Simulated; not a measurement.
The parent structure is Mg₂Si (space group Fm-3m, No. 225; a = 6.3397 Å).

Structures relaxed with r2SCAN, PAW, 500 eV (without spin-orbit coupling), earlier PAW set.

Base:

Simulated powder pattern, Cu Kα1, λ = 1.54056 Å (kinematic, ideal powder, no thermal factors, no anomalous dispersion; the 14 strongest lines at most, above 2 %, up to 2θ = 90°):

```
2θ (°)  I/Imax (%)    hkl
------  ----------  -----
24.30           36  (111)
28.13           11  (200)
40.20          100  (220)
47.53           15  (311)
49.78          3.0  (222)
58.16           16  (400)
63.96          6.2  (331)
65.83          3.4  (420)
73.06           31  (422)
78.30          4.7  (333)
86.84          9.7  (440)
```

Perturbation: a hydrostatic pressure of 3 GPa.

Problem. Predict the new powder pattern.

Solution. 
Simulated powder pattern, Cu Kα1, λ = 1.54056 Å (kinematic, ideal powder, no thermal factors, no anomalous dispersion; the 14 strongest lines at most, above 2 %, up to 2θ = 90°):

```
2θ (°)  I/Imax (%)    hkl
------  ----------  -----
24.69           36  (111)
28.58           11  (200)
40.86          100  (220)
48.33           15  (311)
50.62          3.0  (222)
59.16           16  (400)
65.09          6.2  (331)
67.00          3.3  (420)
74.40           31  (422)
79.78          4.7  (511)
88.56          9.8  (440)
```

The indices refer to the base's conventional cell; one index is shown for lines that coincide.

Load acts through the strain it causes; cell and atoms are relaxed under it. Whether these cells are dynamically stable was not tested.
